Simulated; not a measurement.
Pressure series in Mg2Sn

Take Mg2Sn (space group Fm-3m, No. 225; a = 6.7617 Å) as the base.

Cell and atoms are relaxed at each pressure.

Level of theory: r2SCAN (PAW; 500 eV plane waves; no SOC).

**Question.** Only one of these has no band gap. Which?
A) pressure 1.8 GPa
B) pressure 45 GPa
C) pressure −2 GPa
D) pressure 9 GPa
E) pressure −1 GPa

**Answer.** B, pressure 45 GPa. Computed: pressure −2 GPa: 0.11 eV; pressure 9 GPa: 0.26 eV; pressure 45 GPa: zero; pressure −1 GPa: 0.16 eV; pressure 1.8 GPa: 0.26 eV

Load acts through the strain it causes; cell and atoms are relaxed under it. No phonon test of stability was made. No other phases were tried under pressure.
